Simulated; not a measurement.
A bare Mg wire along [11-20], 9 atoms a period, stretched and compressed along its axis from its relaxed period of 3.144 Å, atoms relaxed at each length.

All values below come from PBE (plane waves to 420 eV, PAW). Mesh 1×1×20. No spin polarisation. Isolated but for its images some 11 Å away. An idealised model, cut from the bulk lattice. Symmetry and one short period hold its shape; lower forms weren't sought. Buckling under compression is shut out by symmetry and the short period. Energies are free energies at a Fermi–Dirac width of 0.05 eV, from the unstrained cell.

```csv
strain (%),energy (meV a period),axial force (nN)
-3.0,+29,-1.13
-1.5,+6,-0.45
0.0,0,0.00
+1.5,+7,+0.52
+3.0,+32,+1.16
+6.0,+132,+2.23
```

The slope of the force at zero strain is 32 nN.
